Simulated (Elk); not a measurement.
# Short convergence ladders for NiAl (P4mm, 2 atoms in the cell)

```yaml
crystal:
  lattice:
    - [2.88133, 0.00000, 0.00000]
    - [0.00000, 2.88133, 0.00000]
    - [0.00000, 0.00000, 2.88133]
  atoms:
    - { symbol: Al, position: [0.50000, 0.50000, 0.51735] }
    - { symbol: Ni, position: [0.00000, 0.00000, 0.00000] }
```

Base method: LDA (PW92), all-electron FP-LAPW, Elk's shipped species files, APW+lo basis with extra local orbitals (Elk).

Base settings: xctype = 3; rgkmax = 8; stype = 3; swidth = 0.00367493 Ha; ngridk = 4 4 4; tforce = true; gmaxvr = 18 1/bohr; lmaxapw = 10; lmaxo = 8; nxlo = 2.

**The density cutoff**

The second cell is the first with its lattice scaled by 0.98.

The mesh stays at the base's, so the ladder's end is converged at best in this setting alone.

Only quantities that move along the ladder and can be compared are tabulated.

| gmaxvr | free energy less the last step's (meV/atom) | energy of the compressed cell less the first (meV/atom) |
|---|---|---|
| 7.3 1/bohr | 0.23 | -20.75 |
| 8.2 1/bohr | 1.52 | -21.59 |
| 9 1/bohr | 0.33 | -21.53 |
| 10.4 1/bohr | 0.09 | -21.53 |
| 11.6 1/bohr | 0.08 | -21.55 |
| 12.7 1/bohr | 0.09 | -21.55 |
| 14.6 1/bohr | 0.06 | -21.56 |
| 18 1/bohr | 0.00 | -21.57 |

Coarsest gmaxvr that holds the energy of the compressed cell less the first within 0.5 meV/atom of the last step, with all finer ones: 8.2 1/bohr; the step before is off by 0.82 meV/atom.

Coarsest gmaxvr that holds the free energy within 0.5 meV/atom of the last step, with all finer ones: 9 1/bohr; the step before is off by 1.5 meV/atom.

The energy difference between the two cells stays within 1 meV/atom of the last step's from 7.3 1/bohr on, the total only from 9 1/bohr on. At 8.2 1/bohr most of the error is common to both cells and cancels. At 7.3 1/bohr it doesn't: the difference is off by 0.82 meV/atom, the total by only 0.23 meV/atom, so a small error in the total there is no sign of convergence.

**The setting lmaxapw**

Moved along: lmaxo.

The mesh stays at the base's, so the ladder's end is converged at best in this setting alone.

Only quantities that move along the ladder and can be compared are tabulated.

```tsv
lmaxapw	free energy less the last step's (meV/atom)
6	-10.06
7	-4.06
9	-0.41
10	-0.09
12	-0.01
14	0.00
```

Coarsest lmaxapw that holds the free energy within 1 meV/atom of the last step, with all finer ones: 9; the step before is off by 4.1 meV/atom.

On the base run: the starting cell has typed, rounded lattice constants, without a prior relaxation at this level. Its lattice was rescaled by up to half a per cent. One atom was moved a little off its site on purpose. Spin polarisation is off. Values depend on the basis (sphere radii, cutoffs, local orbitals), which need not be converged. Without a gap this mesh is coarse (it stands for a supercell whose shortest vector is 12 Å).

Left out of this page: 2 runs of the series outside the window shown, repeating another row's setting, or not comparable.
